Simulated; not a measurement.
The reference is CaHBr (space group P4/nmm, No. 129; a = 3.833 Å, c = 8.240 Å; layered, stacked along the Cartesian z axis). Axes: x, y, z lie along a, b, c of the conventional cell.

The values are results of r2SCAN/PAW, no SOC, earlier PAW set, not measurements.

Perturbation: the cell is stretched by 0.98 % along y with no lateral relaxation; the atoms relax in the strained cell.

Q: Predict the stress tensor and what it implies for the stiffness.

A: Stress of the strained cell less that of the base (GPa, compression positive):
```
  -0.11    0.00    0.00
   0.00   -0.82    0.00
   0.00    0.00   -0.11
```

Then −Δσ_ii/ε with ε = 0.0098 gives relaxed-ion elastic constants: C22 ≈ 83 GPa.

Stability against distortions was not tested. No dispersion term is included, though the crystal is made of layers, chains or molecules, so its spacings can come out too wide.
